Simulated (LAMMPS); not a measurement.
Size series of Si (diamond structure), shape sphere, heated in steps. The energy above bulk is the 0 K value for the particle as cut from the crystal, with its surface unreconstructed; on heating, the particles rearrange to lower energies, the smallest by far the most.

Level of theory: classical MD, pair style tersoff, file Si.tersoff (LAMMPS).

```tsv
atoms	energy above bulk	surface mobile from
87	0.778 eV/atom	-
175	0.546 eV/atom	-
705	[?]	1012 K
1683	0.297 eV/atom	1012 K
```

**Question.** Some entries are withheld; supply them.

**Answer.** 
- 705, energy above bulk: 0.360 eV/atom

Caution (87 and 175 atoms): no distinct melting step is seen and no onset of surface mobility is given, though nearly all atoms become mobile on heating.

Caution (87, 175 and 705 atoms): the potential energy dips on heating as the particle rearranges, so no melting point is read from it.
